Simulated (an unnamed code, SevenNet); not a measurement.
For ZnGa2Te4 (I-4, No. 82, 7 atoms in the cell; start mp-15777), the machine-learned potential SevenNet-l3i5 (trained on PBE and PBE+U data) gives:

| Item | Value |
|---|---|
| lattice parameter a | 6.074 Å |
| lattice parameter c | 12.010 Å |

Q: What does PBEsol in the unnamed code (PAW) give for the same quantities?

A: 
- lattice constant a: 5.928 Å (falls by 2.4 %)
- lattice parameter c: 11.783 Å (decreases by 1.9 %)

Changes are worked out from the printed values.

Unless a cell is named, each level is at its own relaxed cell (SevenNet-l3i5 31.65, PBEsol 29.58 Å³/atom).

Caveats: the relaxation could not lower the start's symmetry, so the cell can be a saddle point above a distorted one (SevenNet-l3i5, PBEsol). The unnamed code's density-functional and Hartree–Fock values are scalar-relativistic unless marked +SOC, with PAW data made under PBE.

A start named mp-… is a Materials Project structure, which need not be a measured phase.

The unnamed code is an electronic-structure program.
